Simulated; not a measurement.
The reference is K2S in the anti-fluorite structure (space group Fm-3m, No. 225; a = 7.336 Å). Axes: x, y, z lie along the cube axes.

The values are results of PBEsol (plane waves to 420 eV, PAW, no spin-orbit coupling), not measurements.

Perturbation: the cell is scaled by 1.0150 in all directions, atoms relaxed at fixed cell.

Predict the stress tensor and what it implies for the stiffness.

Stress of the strained cell less that of the base (GPa, compression positive):
```
  -0.81    0.00    0.00
   0.00   -0.81    0.00
   0.00    0.00   -0.81
```

Then B = −ΔP/(ΔV/V₀) with ΔV/V₀ = 0.0457 gives secant stiffness values (nonlinear terms included at this strain): B ≈ 18 GPa.

No phonon test of stability was made.

The program is a code for electronic structure.
